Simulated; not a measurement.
**InAgTe2, response to strain**

The reference is fully relaxed InAgTe2 in the chalcopyrite structure (space group I-42d, No. 122; a = 6.4319 Å, c = 12.7658 Å).

Strains are applied to the cell and any free atomic positions relax.

Computed with PBEsol (plane waves to 420 eV, PAW, no spin-orbit coupling).

Candidates:
(a) isotropic strain −2.25 %
(b) isotropic strain −0.75 %
(c) isotropic strain −3.00 %
(d) isotropic strain −1.50 %

Notes on the quantities. energy relative to the base: free energy F.

Question: Roughly how many meV/atom does each lie above the base? List them from the lowest energy up.

Answer: (b) isotropic strain −0.75 % (+2.4 meV/atom), (d) isotropic strain −1.50 % (+9.8 meV/atom), (a) isotropic strain −2.25 % (+23 meV/atom), (c) isotropic strain −3.00 % (+42 meV/atom)

Stability against distortions was not tested.

The program is an electronic-structure code.
